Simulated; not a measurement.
SrO (Fm-3m) under biaxial stress in (001) (compression positive): electron conductivity mass by PBE, rigid bands (plane waves, PAW, scalar-relativistic). The unloaded cell, whose axes the loads refer to:

SrO has the cubic space group Fm-3m (No. 225), the rock salt structure, Pearson symbol cF8. Cell: a = b = c = 5.122 Å, α = β = γ = 90.00°. Sr on 4a has 6 O at 2.561 Å (octahedral). O on 4b is surrounded by 6 Sr at 2.561 Å (octahedral). (Neighbours: up to the widest gap in distance over summed covalent radii, below 1.35, at either atom; cation-cation and far metal-metal contacts left out.)
(The calculation used a cell of 2 atoms; values per cell refer to that cell.)

```
biaxial stress in (001) (compression positive) (GPa)  volume per atom (Å³)  electron conductivity mass (mₑ)
----------------------------------------------------  --------------------  -------------------------------
-5.4                                                                 17.63                            0.537
-3.6                                                                 17.30                            0.530
-1.8                                                                 17.03                            0.523
0                                                                    16.80                            0.518
1.8                                                                  16.60                            0.515
3.6                                                                  16.42                            0.512
5.4                                                                  16.26                                ?
```

### Question
Fit a straight line to ln(electron conductivity mass) against the load over the rows given, and predict the row at 5.4 GPa.

### Answer
The means are x̄ = -0.900 GPa and ȳ = -0.6493; Σ(x − x̄)(y − ȳ) = -0.3007 and Σ(x − x̄)² = 56.70, so the slope is -0.530 % per GPa, and the rows given lie within 0.37 % of the line. At 5.4 GPa the line gives 0.505 mₑ; the calculation gives 0.509 mₑ, 0.73 % from it.

Masses are for dilute carriers at 300 K, harmonic means over directions unless an axis is named. Spin-orbit coupling is left out. Stresses and pressures are the targets of the relaxation. The structure type is held at every load. Geometry: cell and atoms relaxed with PBEsol.
